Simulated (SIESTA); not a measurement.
Worked example: self-consistent single point of a (110) slab of W (cut from a parent of space group no. 229; 3 atoms in the cell) in SIESTA.

Computed with GGA PBE, numerical atomic orbitals DZP, PseudoDojo PBE standard norm-conserving potentials (rewritten from UPF to PSML) (SIESTA).

```xyz
3
Lattice="2.7230 0.0000 0.0000 -3.6306 2.5672 0.0000 0.0000 0.0000 18.4466" Properties=species:S:1:pos:R:3 pbc="T T T"
W      0.0000     0.0000     7.0000
W      0.9077     1.2836     9.2233
W      0.0000     0.0000    11.4466
```

Reference input (self-consistent single point, DFT, GGA PBE, numerical atomic orbitals DZP, PseudoDojo PBE standard norm-conserving potentials (rewritten from UPF to PSML)): XC.functional = GGA; XC.authors = PBE; potentials = PseudoDojo PBE standard; PAO.BasisSize = DZP; PAO.EnergyShift = 0.01 Ry; MeshCutoff = 350 Ry; kgrid.MonkhorstPack = 9 9 1; OccupationFunction = FD; ElectronicTemperature = 1160.45 K; MaxSCFIterations = 150; SCF.Mixer.Method = Broyden; SCF.Mixer.Weight = 0.2. This run's input differs from it in these lines:

```diff
@@ -28,4 +28,4 @@
 %block kgrid.MonkhorstPack
-    9   0   0  0.0
-    0   9   0  0.0
+   13   0   0  0.0
+    0  13   0  0.0
     0   0   1  0.0
```

Log, with long lists cut:

```
        iscf     Eharris(eV)        E_KS(eV)     FreeEng(eV)     dDmax    Ef(eV) dHmax(eV)
   scf:    1    -6174.627713    -6183.759069    -6183.826084  1.187596 -2.256443 11.079423
   scf:    2    -6184.051480    -6184.822554    -6184.902097  0.121758 -3.069700  3.770390
   scf:    3    -6184.600771    -6185.471758    -6185.549878  0.258046 -3.129643  7.044678
   scf:    4    -6186.419430    -6186.143263    -6186.228455  0.091694 -3.571693  0.663846
   scf:    5    -6186.269208    -6186.222283    -6186.309463  0.083994 -3.644263  0.057165
   [... 5 lines left out ...]
   scf:   11    -6186.222807    -6186.222800    -6186.309946  0.000161 -3.617550  0.001981
   scf:   12    -6186.222811    -6186.222805    -6186.309947  0.000125 -3.617734  0.001461
   scf:   13    -6186.222813    -6186.222809    -6186.309947  0.000098 -3.617851  0.001158
   scf:   14    -6186.222815    -6186.222812    -6186.309947  0.000070 -3.617961  0.000978
SCF Convergence by DM+H criterion
max |DM_out - DM_in|         :     0.0000703253
max |H_out - H_in|      (eV) :     0.0009776353
SCF cycle converged after 14 iterations

Using DM_out to compute the final energy and forces

siesta: E_KS(eV) =            -6186.2228

siesta: E_KS - E_eggbox =     -6186.2228

siesta: Atomic forces (eV/Ang):
     1    0.000000   -0.000000    0.089810
     2   -0.000000    0.000000   -0.000003
     3    0.000000   -0.000000   -0.089807
   Tot    0.000000   -0.000000    0.000000
   Max    0.089810
   Res    0.042336    sqrt( Sum f_i^2 / 3N )
   Max    0.089810    constrained

Stress tensor Voigt[x,y,z,yz,xz,xy] (kbar):       22.61       30.18        4.95        0.00       -0.00       10.67
(Free)E + p*V (eV/cell)    -6187.8589
Target enthalpy (eV/cell)    -6186.3099

   [... lines left out ...]
siesta: FreeEng =     -6186.309947
   [... lines left out ...]

siesta: Cell volume =        128.950119 Ang**3

siesta: Pressure (static):
siesta:                Solid            Molecule  Units
siesta:          -0.00013083         -0.00011959  Ry/Bohr**3
siesta:          -0.01201227         -0.01097998  eV/Ang**3
siesta:         -19.24577521        -17.59186187  kBar

siesta: Electric dipole (a.u.)  =   -0.000000   -0.000000   -0.000004
siesta: Electric dipole (Debye) =   -0.000000   -0.000000   -0.000009
```

The run converged in 14 iterations. Against the reference run the free energy goes up by 2.1 meV/atom and the largest force goes from 0.106 to 0.090 eV/Å.

The starting cell has typed, rounded lattice constants, without a prior relaxation at this level. The slab is cut from that crystal, and its faces are unrelaxed. Its lattice was rescaled by up to half a per cent. Spin polarisation is off. Values carry the incompleteness of an atom-centred basis.

Cost on one core of a shared machine: roughly 70 s.
